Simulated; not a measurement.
# Mg2Ge: uniaxial strain ε_zz = +1.50 %

The reference is Mg₂Ge in the anti-fluorite structure (space group Fm-3m, No. 225; a = 6.421 Å). Axes: x, y, z lie along the cube axes.

Modification: uniaxial strain ε_zz = +1.50 %, all other strain components held at zero; the atoms relax in the strained cell.

All numbers come from PBE, PAW, 420 eV (no spin-orbit coupling). Settings: 9×9×9 k-points, 0.05 eV Fermi–Dirac smearing.

Volume per atom: 22.39 Å³ (base 22.06 Å³)
Space group: I4/mmm (No. 139) (base Fm-3m (No. 225))
Energy relative to the base (free energy F): +1.6 meV/atom
Pressure (mean of the normal stresses, compression positive): -0.71 GPa (base 0.00 GPa)
Band gap: 0.14 eV (base 0.17 eV)
Gap character: indirect, Γ → X
Smallest direct gap: 0.84 eV (base 0.95 eV)
Electron mass: 0.54 mₑ along k, 0.19 mₑ across (at X) (base 0.55 mₑ along k, 0.19 mₑ across (at X))
Valence-band top at Γ (three highest levels, from the VBM): 0.00, 0.00, -0.07 eV (base 0.00, 0.00, 0.00 eV)
Valley order (the lowest conduction-band minima on the path, energy above the VBM, named in the base's zone): X along [100] 0.14 eV; X along [001] 0.20 eV; Γ 0.84 eV; L along [1-11] 0.85 eV (base X along ⟨100⟩ 0.17 eV; L along ⟨111⟩ 0.94 eV; Γ 0.95 eV)
Stress (xx, yy, zz, yz, xz, xy; compression positive): (-0.29, -0.29, -1.55, 0.00, 0.00, 0.00) GPa

Cost of the whole job for the changed cell (relaxation, final SCF and bands): around 17 core-seconds (rough).

Masses are band curvatures over ±0.01 Å⁻¹ around the edge. Along k means along the line from Γ to the band edge. Whether these cells are dynamically stable was not tested. The zero or small gap of Mg2Ge can change with the level of theory. k-point labels follow each cell's own Brillouin zone.
